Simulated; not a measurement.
W vacancy + C interstitial in bcc W. Calculation: PBE, PAW (plane waves to 420 eV).

Input file:

Input:
```yaml
crystal:
  lattice:
    - [9.55286799, 0.0, 0.0]
    - [0.0, 9.55286799, 0.0]
    - [0.0, 0.0, 9.55286799]
  atoms:
    - { symbol: W, position: [0.160873147, 0.1582031637, 0.1582031637] }
    - { symbol: W, position: [-0.0032164414, 0.0, 0.3337426351] }
    - { symbol: W, position: [0.1665971339, 0.1667473949, 0.5] }
    - { symbol: W, position: [-0.0032164414, 0.0, 0.6662573649] }
    - { symbol: W, position: [0.160873147, 0.1582031637, 0.8417968363] }
    - { symbol: W, position: [-0.0032164414, 0.3337426351, 0.0] }
    - { symbol: W, position: [0.1665971339, 0.5, 0.1667473949] }
    - { symbol: W, position: [-0.0007393638, 0.332845434, 0.332845434] }
    - { symbol: W, position: [0.1647217677, 0.5, 0.5] }
    - { symbol: W, position: [-0.0007393638, 0.332845434, 0.667154566] }
    - { symbol: W, position: [0.1665971339, 0.5, 0.8332526051] }
    - { symbol: W, position: [-0.0032164414, 0.6662573649, 0.0] }
    - { symbol: W, position: [0.160873147, 0.8417968363, 0.1582031637] }
    - { symbol: W, position: [-0.0007393638, 0.667154566, 0.332845434] }
    - { symbol: W, position: [0.1665971339, 0.8332526051, 0.5] }
    - { symbol: W, position: [-0.0007393638, 0.667154566, 0.667154566] }
    - { symbol: W, position: [0.160873147, 0.8417968363, 0.8417968363] }
    - { symbol: W, position: [0.3606514769, 0.0, 0.0] }
    - { symbol: W, position: [0.5011309666, 0.1688414433, 0.1688414433] }
    - { symbol: W, position: [0.3325862039, 0.0, 0.3325569443] }
    - { symbol: W, position: [0.4995231898, 0.166582729, 0.5] }
    - { symbol: W, position: [0.3325862039, 0.0, 0.6674430557] }
    - { symbol: W, position: [0.5011309666, 0.1688414433, 0.8311585567] }
    - { symbol: W, position: [0.3325862039, 0.3325569443, 0.0] }
    - { symbol: W, position: [0.4995231898, 0.5, 0.166582729] }
    - { symbol: W, position: [0.3320497761, 0.3328691458, 0.3328691458] }
    - { symbol: W, position: [0.4983665971, 0.5, 0.5] }
    - { symbol: W, position: [0.3320497761, 0.3328691458, 0.6671308542] }
    - { symbol: W, position: [0.4995231898, 0.5, 0.833417271] }
    - { symbol: W, position: [0.3325862039, 0.6674430557, 0.0] }
    - { symbol: W, position: [0.5011309666, 0.8311585567, 0.1688414433] }
    - { symbol: W, position: [0.3320497761, 0.6671308542, 0.3328691458] }
    - { symbol: W, position: [0.4995231898, 0.833417271, 0.5] }
    - { symbol: W, position: [0.3320497761, 0.6671308542, 0.6671308542] }
    - { symbol: W, position: [0.5011309666, 0.8311585567, 0.8311585567] }
    - { symbol: W, position: [0.6745810789, 0.0, 0.0] }
    - { symbol: W, position: [0.8336034282, 0.1662345908, 0.1662345908] }
    - { symbol: W, position: [0.6666121511, 0.0, 0.3335646779] }
    - { symbol: W, position: [0.8332674762, 0.167200026, 0.5] }
    - { symbol: W, position: [0.6666121511, 0.0, 0.6664353221] }
    - { symbol: W, position: [0.8336034282, 0.1662345908, 0.8337654092] }
    - { symbol: W, position: [0.6666121511, 0.3335646779, 0.0] }
    - { symbol: W, position: [0.8332674762, 0.5, 0.167200026] }
    - { symbol: W, position: [0.666560938, 0.3337086659, 0.3337086659] }
    - { symbol: W, position: [0.8331255421, 0.5, 0.5] }
    - { symbol: W, position: [0.666560938, 0.3337086659, 0.6662913341] }
    - { symbol: W, position: [0.8332674762, 0.5, 0.832799974] }
    - { symbol: W, position: [0.6666121511, 0.6664353221, 0.0] }
    - { symbol: W, position: [0.8336034282, 0.8337654092, 0.1662345908] }
    - { symbol: W, position: [0.666560938, 0.6662913341, 0.3337086659] }
    - { symbol: W, position: [0.8332674762, 0.832799974, 0.5] }
    - { symbol: W, position: [0.666560938, 0.6662913341, 0.6662913341] }
    - { symbol: W, position: [0.8336034282, 0.8337654092, 0.8337654092] }
    - { symbol: C, position: [0.1381591147, 0.0, 0.0] }
  host:
    repeats: [3, 3, 3]
    atoms:
      - { symbol: W, position: [0.0, 0.0, 0.0] }
      - { symbol: W, position: [0.5, 0.5, 0.5] }
basis:
  ecutwfc: 420
  ecutrho_ratio: 4
  xc_grid: 2
kpoints:
  mp_grid: { grid: [4, 4, 4], shift: [0.5, 0.5, 0.5] }
hamiltonian:
  xc: pbe
  dispersion: none
  pseudopotentials: { kind: paw }
scf:
  n_extra_bands: 84
  occupations: { method: fermi_dirac, width: 0.05 }
checkpoint:
  read: qp0m0.run
  write: qp0m0.mesh.run
  write_every: 1000
  write_wavefunctions: false
output:
  forces: true
  eigenvalues: true
  eigenstates:
    kpoints:
      - [0.0, 0.0, 0.0]
    e_range: [-1.0, 1.0]
    localisation: true
```

Log, shortened and rounded:

```
WARN dft: RAYON_NUM_THREADS=8 ignored (pool sized by the plan → 8); use --threads N
Pseudopotentials: kind: paw
Pseudopotential: W, paw, valence charge 14
Pseudopotential: C, paw, valence charge 4
Functional definition: PBE
Crystal: 54 atoms, lattice volume = 871.769 Å³
Basis set: ecut = 420 eV, 17071 PW (Γ), exchange–correlation on 128×128×128 points (8 copies of the dense FFT grid, shifted against one another)
Bands: 457, of which v1, the nominal top of the filled ones, is band 373 counted from 1 (372 counted from 0)
Symmetry: 8 space group operations
Space group: P4mm (ITA 99), of the structure as read, at distance tolerance 9.6e-5 Å
k-points: 6 of 64 (time reversal used)
Initial density: read from a saved state, or passed on in memory by an earlier SCF of this step, an earlier step, the calling program or the single point that …
Stability of the state it starts from, as read at its close in the unpolarized treatment …
Initial wavefunctions: pseudopotential atomic-orbital guess
Eigensolver: davidson
Functional: x = pbe(κ = 0.804, μ = 0.219515), c = pbe(β = 0.066725)
iter 1 solved again at ethr=2.61e-8 eV; its pass at ethr=3.10e-3 eV (dr2=1.95e-4 eV) is discarded
SCF iter   1: F=—  HF=-550643.315132 eV  |F-HF|=—  |Δ(HF+E_count)|=         —  Δρ=3.74e-7  dr2=2.24e-9  ethr=2.61e-8  ⟨swp⟩=4.2  Hψ=19335  notcnv=0
all-band conjugate gradients solve this SCF's bands
preconditioner: auto → Kerker (q_TF=auto, 2.658 Å⁻¹)
SCF iter   2: F=—  HF=-550643.317332 eV  |F-HF|=—  |Δ(HF+E_count)|=   2.20e-3  Δρ=1.85e-7  dr2=9.91e-10  ethr=1.00e-12  ⟨swp⟩=4.7  Hψ=11375  notcnv=0
SCF iter   3: F=-550643.317332 eV  HF=-550643.317332 eV  |F-HF|=4.66e-10  |Δ(HF+E_count)|=    0.00e0  Δρ=1.40e-7  dr2=6.20e-10  ethr=1.00e-12  ⟨swp⟩=1.0  Hψ=5508  notcnv=0
SCF 1 converged in 3 iterations: F = -550643.317332 eV  dr2 = 6.20e-10
NSCF: frozen V_eff on 1 k-points
SCF converged after 3 iterations
Free energy (F): -550643.317332 eV
Harris-Foulkes:  -550643.317332 eV  (|F-HF|=4.66e-10)
Internal energy: -550643.091423 eV  (E = F + TS)
E sigma→0 (E₀):  -550643.204377 eV
Entropy (-TS):   -0.225908 eV (-4.183 meV/atom)
Fermi energy:    21.735024 eV
--- Per-component energies (eV) ---
  E_band       = -4866.658873
  E_kinetic    = 23899.137882
  E_local      = -33648.297856  (includes V_loc(G=0)·N_el)
  E_nonlocal   = 43.485751
  E_hartree    = 12080.975127
  E_xc         = -14184.084268
  E_vxc        = -12699.826250  (∫ρ·V_xc dr)
  E_paw        = -453904.877890  (= ΣΔE_a)
  E_vpaw       = -6623.104949  (= ΣTr[D̂ρ^β])
  E_aug_tail   = -0.003324  (compensation charges beyond the density's cutoff)
  E_ewald      = -84929.426846
  E_smearing   = -0.225908  (= −TS)
  E_closure    = 0.000000  (closes the sum)
  Σ components = -550643.317332   (vs F -550643.317332, Δ=0.00e0)
  [band-id]    e_kinetic+e_local+e_nonlocal+2·e_hartree+e_vxc+e_vpaw+e_augmentation_tail = -4866.658492   (vs E_band -4866.658873, Δ=3.81e-4)
--- Forces (eV/Å), atoms counted from 1 ---
  atom   1  W      0.00164256    -0.00073014    -0.00073014
  atom   2  W      0.00046224     0.00000000     0.00067668
  atom   3  W      0.00004771     0.00013618    -0.00000000
  atom   4  W      0.00046224     0.00000000    -0.00067668
  atom   5  W      0.00164256    -0.00073014     0.00073014
  atom   6  W      0.00046224     0.00067668     0.00000000
  atom   7  W      0.00004771     0.00000000     0.00013618
  atom   8  W      0.00009821    -0.00076166    -0.00076166
  atom   9  W     -0.00057987     0.00000000     0.00000000
  atom  10  W      0.00009821    -0.00076166     0.00076166
  atom  11  W      0.00004771     0.00000000    -0.00013618
  atom  12  W      0.00046224    -0.00067668     0.00000000
  atom  13  W      0.00164256     0.00073014    -0.00073014
  atom  14  W      0.00009821     0.00076166    -0.00076166
  atom  15  W      0.00004771    -0.00013618     0.00000000
  atom  16  W      0.00009821     0.00076166     0.00076166
  atom  17  W      0.00164256     0.00073014     0.00073014
  atom  18  W      0.00269327    -0.00000000     0.00000000
  atom  19  W     -0.00253900     0.00087661     0.00087661
  atom  20  W     -0.00228313     0.00000000    -0.00030838
  atom  21  W     -0.00013590    -0.00017621     0.00000000
  atom  22  W     -0.00228313     0.00000000     0.00030838
  atom  23  W     -0.00253900     0.00087661    -0.00087661
  atom  24  W     -0.00228313    -0.00030838     0.00000000
  atom  25  W     -0.00013590     0.00000000    -0.00017621
  atom  26  W      0.00194513     0.00061883     0.00061883
  atom  27  W     -0.00201279     0.00000000     0.00000000
  atom  28  W      0.00194513     0.00061883    -0.00061883
  atom  29  W     -0.00013590     0.00000000     0.00017621
  atom  30  W     -0.00228313     0.00030838    -0.00000000
  atom  31  W     -0.00253900    -0.00087661     0.00087661
  atom  32  W      0.00194513    -0.00061883     0.00061883
  atom  33  W     -0.00013590     0.00017621     0.00000000
  atom  34  W      0.00194513    -0.00061883    -0.00061883
  atom  35  W     -0.00253900    -0.00087661    -0.00087661
  atom  36  W      0.00535288    -0.00000000     0.00000000
  atom  37  W     -0.00024954    -0.00120450    -0.00120450
  atom  38  W     -0.00011185     0.00000000    -0.00038942
  atom  39  W      0.00005666    -0.00020606     0.00000000
  atom  40  W     -0.00011185     0.00000000     0.00038942
  atom  41  W     -0.00024954    -0.00120450     0.00120450
  atom  42  W     -0.00011185    -0.00038942     0.00000000
  atom  43  W      0.00005666    -0.00000000    -0.00020606
  atom  44  W      0.00058234    -0.00020241    -0.00020241
  atom  45  W      0.00022771     0.00000000     0.00000000
  atom  46  W      0.00058234    -0.00020241     0.00020241
  atom  47  W      0.00005666    -0.00000000     0.00020606
  atom  48  W     -0.00011185     0.00038942     0.00000000
  atom  49  W     -0.00024954     0.00120450    -0.00120450
  atom  50  W      0.00058234     0.00020241    -0.00020241
  atom  51  W      0.00005666     0.00020606    -0.00000000
  atom  52  W      0.00058234     0.00020241     0.00020241
  atom  53  W     -0.00024954     0.00120450     0.00120450
  atom  54  C     -0.00374373    -0.00000000     0.00000000
  max |Σ_I F_I| component: 8.16e-7 eV/Å
--- Band table (eV; the first three rows and the last of 6) ---
  k-point 0: bands = [bands 362 to 383 of 457] ["20.6436", "20.7145", "20.7553", "20.8080", "20.9432", "20.9759", "21.0342", "21.1288", "21.3247", "21.3417", "21.4703", "21.6892", "21.7111", "21.8085", "21.8185", "21.8421", "21.8738", "21.9274", "21.9389", "22.0263", "22.0719", "22.1142"]
  k-point 1: bands = [bands 362 to 383 of 457] ["20.8533", "20.9473", "21.0273", "21.0861", "21.1125", "21.1504", "21.2001", "21.2570", "21.2880", "21.3100", "21.4682", "21.5094", "21.6758", "21.7164", "21.7810", "21.8598", "21.9102", "22.0134", "22.1376", "22.1831", "22.2323", "22.2903"]
  k-point 2: bands = [bands 362 to 383 of 457] ["20.7552", "20.7655", "20.9049", "20.9165", "20.9863", "21.0068", "21.2654", "21.3598", "21.4660", "21.6224", "21.7491", "21.8727", "21.8942", "21.9581", "22.0092", "22.0682", "22.0741", "22.1993", "22.2223", "22.3608", "22.4972", "22.5202"]
  k-point 5: bands = [bands 362 to 383 of 457] ["20.9631", "21.0161", "21.0920", "21.3582", "21.4192", "21.4524", "21.5343", "21.5510", "21.6206", "21.6300", "21.7185", "21.7284", "21.8082", "21.9793", "22.0168", "22.1196", "22.1386", "22.1908", "22.2232", "22.3186", "22.4553", "22.4846"]
```
